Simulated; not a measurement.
**Quick settings and what they miss: a (001) slab of TiC (cut from a parent of space group no. 225; 8 atoms in the cell)**

Self-consistent single point.

```xyz
8
Lattice="3.0628 0.0000 0.0000 -3.0628 3.0628 0.0000 0.0000 0.0000 16.4972" Properties=species:S:1:pos:R:3 pbc="T T T"
C     -1.5234     1.5126     7.1779
C     -0.0225    -0.0157     4.9650
C     -1.5420     1.5259    11.4514
C      0.0314    -0.0225     9.3488
Ti    -0.0084     0.0060     7.1601
Ti    -1.5231     1.5496     5.0262
Ti     0.0168     0.0110    11.5231
Ti    -1.5543     1.5587     9.3366
```

Level of theory: PBE, PAW files (plane waves).

Base settings: basis.ecutwfc = 420 eV; kpoints.mp_grid.grid = 10 7 1; hamiltonian.xc = pbe; hamiltonian.pseudopotentials = {kind: paw} (the program's default PAW files); scf.occupations.method = methfessel_paxton; scf.occupations.width = 0.1 eV.

Tight run (finer mesh or higher cutoff; not a proven limit): basis.ecutwfc: 420 eV → 590 eV; kpoints.mp_grid.grid: 10 7 1 → 14 10 1; scf.convergence.dr2_threshold: default (1e-07 eV) → 1e-09 eV. It gave Fermi level (on the code's own zero) 5.83 eV; pressure averaged over the cell with its vacuum -3.70 GPa; largest force (vector length) 1.996 eV/Å.

Quick runs, as changes from the base:
- A: the base itself
- B: basis.ecutwfc: 420 eV → 250 eV; kpoints.mp_grid.grid: 10 7 1 → 1 1 1; scf.convergence.dr2_threshold: default (1e-07 eV) → 0.0001 eV
- C: kpoints.mp_grid.grid: 10 7 1 → 4 4 1; scf.occupations.method: methfessel_paxton → fermi_dirac; scf.occupations.width: 0.1 eV → 0.5 eV
- D: basis.ecutwfc: 420 eV → 295 eV; kpoints.mp_grid.grid: 10 7 1 → 8 8 1; scf.occupations.method: methfessel_paxton → gaussian; scf.occupations.width: 0.1 eV → 0.5 eV
- E: basis.ecutwfc: 420 eV → 250 eV; kpoints.mp_grid.grid: 10 7 1 → 6 6 1; hamiltonian.xc: pbe → lda; scf.occupations.method: methfessel_paxton → gaussian; scf.occupations.width: 0.1 eV → 0.272 eV [LDA (PW92)]
- F: basis.ecutwfc: 420 eV → 210 eV; kpoints.mp_grid.grid: 10 7 1 → 8 8 1; hamiltonian.xc: pbe → lda [LDA (PW92)]

Energies are extrapolated to zero smearing width, which holds to low order in the width alone.

Dashes: energy of E, F, another energy zero.

† marks runs with another functional, U, potentials or spin treatment: their distance from the tight run is not a convergence error alone.

The count of work is k-points × plane waves × bands × iterations; it is no time. 

The starting cell comes from a database of computed structures (which also holds hypothetical and non-ambient phases and stackings), without a prior relaxation at this level. The slab is cut from that crystal, and its faces are unrelaxed. Its atoms were displaced at random. Spin polarisation is off. In the base run, forces exceed 1 eV/Å.

```
run  energy less tight (meV/atom)  largest miss in a force vector (eV/Å)  count of work / tight
---  ----------------------------  -------------------------------------  ---------------------
A                             2.3                                  0.060                   0.24
B                          3990.1                                  7.815                 0.0043
C                            40.3                                  0.318                  0.082
D                            92.3                                  0.087                   0.14
E†                              –                                  0.666                  0.060
F†                              –                                  1.277                  0.074
```

Among the runs at the tight run's level, the energy misses run from 2.3 to 3990.1 meV/atom.

Keys are those of the program.
